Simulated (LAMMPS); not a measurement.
MD of CdTe (zinc blende) with 28 of its 108 Te sites Se at zero pressure over temperature, 216 atoms; each row names its start.

Method: classical MD, pair style bop, file CdTeSe.bop.table, run in LAMMPS.

```csv
"T (K), start",state,volume,enthalpy,"first peak of g(r), Cd-Te",coordination number of Cd by Te,D(Se),D(Te)
"300, crystal",crystal; no diffusion seen in 15 ps,32.444 ± 0.002 Å³/atom,-2.1591 ± 0.0003 eV/atom,"2.80 Å, height 14.2",2.96 (counted to 3.82 Å),-,-
"970, crystal",crystal; no diffusion seen in 15 ps,32.998 ± 0.010 Å³/atom,-1.9824 ± 0.0010 eV/atom,"2.79 Å, height 8.2",2.96 (counted to 3.94 Å),-,-
"1320, melt",liquid,34.2 ± 0.2 Å³/atom,-1.537 ± 0.006 eV/atom,"2.90 Å, height 4.2",2.61 (counted to 3.62 Å),(1.7 ± 0.2) × 10^-5 cm²/s,(2.3 ± 0.4) × 10^-5 cm²/s
"1600, melt",liquid,37.0 ± 0.2 Å³/atom,-1.389 ± 0.008 eV/atom,"2.88 Å, height 4.2",2.60 (counted to 3.70 Å),(5 ± 1) × 10^-5 cm²/s,(5.2 ± 0.4) × 10^-5 cm²/s
```

Caution (rows 300, crystal; 970, crystal): the random arrangement on this lattice is imposed, and need not be a phase that exists in equilibrium.

Caution (rows 970, crystal; 1320, melt; 1600, melt): a run this short can hold a crystal over, or a liquid under, the potential's own melting point, which these runs don't give.

Caution (rows 1320, melt; 1600, melt): a real alloy of this kind in general melts over a range of temperatures, not at one point, and its open melt loses its more volatile elements, which these runs leave out.

States go by the mean squared displacement: a species diffuses where it passes 1.5 Å², still rises and gives D over 1e-6 cm²/s; a crystal has left its structure where atoms lie 0.35 Å off their sites on average or a cubic box changes its shape by 3 %, or the axial ratios of another lie 8 % off the starting cell's, which the potential's own relaxation can also do.

Errors of D are the spread over four groups of atoms in one short run; a floor of about 5 %, a picked value, is safer.

The ± values are statistical; the model's systematic error is not in them.
